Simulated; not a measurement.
Band offset of ZnS/CdS (0001) on CdS by the potential line-up, from a (0001) superlattice of 6 layers of ZnS and 6 of CdS (both in the wurtzite type), in-plane lattice that of CdS strained by -2 %; the cell holds Zn6S12Cd6 (ZnS held in this type, which need not be the stable form). Offsets are the edge of CdS less that of ZnS.

Levels used, each named beside its values: PBE (plane waves to 420 eV, PAW); HSE06 (plane waves to 420 eV, PAW). Geometries and values that name no level are of the first. Spin–orbit coupling is left out; PBE gaps are too small against experiment. Its k-point mesh 9×9×1, Fermi–Dirac width 0.01 eV. HSE06 ran on meshes of its own (6×6×4, 6×6×3); its edges and gaps are taken over the mesh and over extra points off it, mostly where PBE has its edges.

| quantity (eV) | ZnS | CdS |
|---|---|---|
| valence edge over the bulk's mean potential (HSE06) | 0.768 | 0.483 |
| conduction edge over the same (HSE06) | 3.458 | 2.574 |

In the superlattice the mean electrostatic potential energy in CdS lies +0.420 eV against that in ZnS (PBE). Wurtzite layers are polar along (0001), so built-in fields can tilt the bands, and the two interfaces of the cell are unlike. The offsets here are between the layers' means, not those at either single interface.

Task: Work out the offsets and the type of alignment.

Result: Valence: 0.483 − (0.768) + (+0.420) = +0.13 eV. Conduction: 2.574 − (3.458) + (+0.420) = -0.46 eV. By these layer means the junction is type I (straddling); the small valence offset could change sign locally where fields tilt the bands.
